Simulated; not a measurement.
The parent structure is BaS in the rock salt structure (space group Fm-3m, No. 225; a = 6.4288 Å). Axes: x, y, z lie along the cube axes.

The values are results of PBE (PAW, without spin-orbit coupling), not measurements.

Strains are applied to the cell and any free atomic positions relax.

One change was made to it. Results:

The valence-band top at Γ (three highest levels, from the VBM) goes from 0.00, 0.00, 0.00 eV to 0.00, -0.05, -0.09 eV; the energy grows by 3.1 meV/atom.

Question: What was done to the base?
A) tensor shear ε_xy = +0.29 %
B) tensor shear ε_xy = +1.14 %
C) tensor shear ε_xy = +2.00 %

Answer: C, tensor shear ε_xy = +2.00 %. For comparison, the valence-band top at Γ in the other runs: tensor shear ε_xy = +1.14 % gives 0.00, -0.03, -0.05 eV; tensor shear ε_xy = +0.29 % gives 0.00, -0.01, -0.01 eV.

The levels and masses belong to the bands next to the band gap. No phonon test of stability was made.
